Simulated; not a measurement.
Subject: the surface energy of the Ru(0001) slab, the mean of its two faces. Reaction: 4 Ru (hcp) → cell A.

Cell A: a slab of Ru (hcp, P6₃/mmc) cut along (0001), 4 atoms, hexagonal cell of 2.72 Å (6.4 Å²), symmetry P-3m1 within 0.02 Å, 6.3 Å thick under 16 Å of vacuum, in-plane vectors held at the crystal's; planes from bottom to top: Ru × 4; all atoms within 0.5 Å of the crystal's sites, in a cell too small to show a reconstruction; spin state with PBE: run without spin, k-point mesh 20×20×1.
```xyz
4
Lattice="2.7218 0.0000 0.0000 1.3609 2.3571 0.0000 0.0000 0.0000 22.4662" Properties=species:S:1:pos:R:3 pbc="T T T"
Ru     2.7218     1.5714     8.0825
Ru     0.0000     0.0000    10.1520
Ru     2.7218     1.5714    12.3142
Ru     0.0000     0.0000    14.3836
```

Reference: Ru (hcp, P6₃/mmc), 2 atoms in the cell, the relaxed perfect crystal repeated, atoms not moved again; spin state with PBE: run without spin, k-point mesh 20×20×11 on the run's own vectors.

Computed with an electronic-structure code (plane waves, PAW), its PAW set soft_1, cutoff 420 eV, 500 eV for r2SCAN. The structures are at rest with PBE, within the held lattices; other levels are single points on them. Neutral cells; Fermi-Dirac smearing of at most 0.10 eV in the solids, energies taken to zero width. The lattices are those relaxed with PBE, so at other levels the solids can be strained, which adds to the spread. A dispersion term (D3(BJ), or D4 for r2SCAN) was computed beside these levels and is taken off wherever the name lacks it. Nuclei at rest; no vibrational terms. Values are for these cell sizes.

Task: Estimate the value that PBE returns for this input.

Result: 2.65 J/m², for 4 Ru (hcp) → cell A.

Task: What do the other levels give, and how wide is the spread?

Result: 
```csv
Method,value (J/m²),less PBE
PBE+D3(BJ),3.45,0.80
r2SCAN+D4,3.10,0.45
```

The levels shown span 0.80 J/m², from PBE (2.65) to PBE+D3(BJ) (3.45).

The program is a code for electronic structure.
